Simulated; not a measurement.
A 96-atom cell of Lu on the Ga site in wurtzite GaN, charge 0, off equilibrium (a step of a relaxation). Level of theory: PBE, PAW (plane waves to 420 eV). 2×2×2 shifted k-points, no spin polarisation. The relaxation began from host sites, with small random moves. Other starts of this defect can end lower.

```
96
Lattice="9.655 0.000 0.000 0.000 11.149 0.000 0.000 0.000 10.486" Properties=species:S:1:pos:R:3 pbc="T T T"
Lu    -0.011     1.858     5.235
Ga     0.020     3.745     2.566
Ga     1.659     0.912     2.594
Ga     1.605     4.713     5.249
N     -0.001     1.846     1.958
N      0.008     3.876     4.563
N      1.723     0.869     4.564
N      1.624     4.654     1.968
Ga    -0.003     1.853    10.502
Ga     0.015     3.769     7.891
Ga     1.637     0.914     7.920
Ga     1.619     4.648    10.488
N     -0.021     1.832     7.331
N      0.000     3.721     9.855
N      1.616     0.924     9.861
N      1.588     4.645     7.213
Ga     0.003     7.430     5.239
Ga     0.001     9.286     2.614
Ga     1.614     6.505     2.618
Ga     1.605    10.161     5.252
N      0.001     7.434     1.976
N      0.022     9.292     4.610
N      1.626     6.524     4.595
N      1.619    10.196     1.959
Ga    -0.003     7.431    10.482
Ga    -0.001     9.288     7.866
Ga     1.609     6.516     7.866
Ga     1.617    10.210    10.482
N     -0.003     7.436     7.218
N     -0.001     9.285     9.834
N      1.613     6.507     9.839
N      1.633    10.184     7.202
Ga     3.248     1.853     5.278
Ga     3.225     3.711     2.637
Ga     4.825     0.921     2.613
Ga     4.822     4.650     5.253
N      3.225     1.866     1.965
N      3.217     3.703     4.592
N      4.831     0.922     4.587
N      4.826     4.638     1.973
Ga     3.220     1.858    10.480
Ga     3.230     3.711     7.860
Ga     4.839     0.928     7.860
Ga     4.828     4.641    10.484
N      3.231     1.859     7.198
N      3.220     3.711     9.832
N      4.828     0.924     9.834
N      4.832     4.640     7.224
Ga     3.239     7.432     5.242
Ga     3.224     9.278     2.612
Ga     4.833     6.494     2.619
Ga     4.831    10.218     5.234
N      3.223     7.424     1.965
N      3.243     9.268     4.575
N      4.833     6.493     4.587
N      4.829    10.215     1.962
Ga     3.221     7.428    10.482
Ga     3.214     9.285     7.858
Ga     4.829     6.504     7.866
Ga     4.830    10.217    10.474
N      3.226     7.421     7.218
N      3.221     9.289     9.829
N      4.828     6.498     9.840
N      4.825    10.213     7.214
Ga     6.380     1.885     5.230
Ga     6.437     3.716     2.614
Ga     8.025     0.898     2.566
Ga     8.008     4.676     5.226
N      6.426     1.864     1.959
N      6.466     3.712     4.590
N      7.959     0.862     4.542
N      8.028     4.662     1.955
Ga     6.428     1.861    10.482
Ga     6.443     3.709     7.862
Ga     8.047     0.887     7.883
Ga     8.042     4.649    10.475
N      6.426     1.854     7.210
N      6.433     3.712     9.833
N      8.039     0.919     9.877
N      8.037     4.643     7.208
Ga     6.423     7.425     5.245
Ga     6.432     9.284     2.613
Ga     8.046     6.512     2.609
Ga     8.011    10.183     5.266
N      6.434     7.432     1.965
N      6.417     9.268     4.590
N      8.036     6.534     4.585
N      8.043    10.201     1.964
Ga     6.434     7.429    10.482
Ga     6.418     9.289     7.865
Ga     8.045     6.518     7.864
Ga     8.044    10.208    10.485
N      6.431     7.434     7.216
N      6.428     9.282     9.836
N      8.047     6.507     9.836
N      8.044    10.239     7.217
```

Q: Which atoms (counted from 1) feel the largest forces, and how much energy is released by the end of this relaxation?

A: 
```json
[
 {"atom": "N71", "Fx": "-1.28", "Fy": "-0.54", "Fz": "-0.34", "size (eV/Å)": "1.43"},
 {"atom": "N13", "Fx": "0.54", "Fy": "0.37", "Fz": "1.13", "size (eV/Å)": "1.31"},
 {"atom": "Ga20", "Fx": "0.80", "Fy": "0.59", "Fz": "-0.39", "size (eV/Å)": "1.07"},
 {"atom": "Ga10", "Fx": "-0.50", "Fy": "-0.86", "Fz": "0.01", "size (eV/Å)": "1.00"},
 {"atom": "Ga65", "Fx": "0.65", "Fy": "-0.73", "Fz": "-0.04", "size (eV/Å)": "0.98"},
 {"atom": "N7", "Fx": "0.58", "Fy": "-0.68", "Fz": "-0.35", "size (eV/Å)": "0.96"}
]
```
Relaxation lowers the energy by 0.39 eV.
